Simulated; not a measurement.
What La → Mg does to La

Take La in its double-hcp (dhcp) structure (space group P6_3/mmc, No. 194; a = 3.7856 Å, c = 12.0327 Å) as the base.

One thing is altered: Mg takes the place of La on all its sites, then cell and atoms are relaxed.

The values are results of DFT with r2SCAN, PAW potentials and a 500 eV plane-wave cutoff, no spin-orbit coupling, not measurements. k-mesh 17×17×5 (Γ-centred); smearing 0.05 eV (Fermi–Dirac), for the changed cell.

The volume per atom decreases by 14.69 Å³ (37.33 Å³ → 22.64 Å³) and the density drops by 4.40 g/cm³, from 6.18 g/cm³ to 1.78 g/cm³. The lattice parameter a shrinks by 0.614 Å, from 3.786 Å to 3.172 Å and the c/a ratio rises by 0.099 (3.179 → 3.278). The shortest interatomic distance shrinks by 0.5466 Å to 3.172 Å and the band gap is still zero.

Final structure:

```
Mg
1.0
    3.17170     0.00000     0.00000
   -1.58585     2.74678     0.00000
    0.00000     0.00000    10.39538
Mg
4
Direct
  0.00000   0.00000   0.00000
  0.00000   0.00000   0.50000
  0.33333   0.66667   0.25000
  0.66667   0.33333   0.75000
```

This dhcp cell of Mg is hypothetical: magnesium's stable form is plain hcp, which has the same space group but half as many layers along c. No phonon test of stability was made.
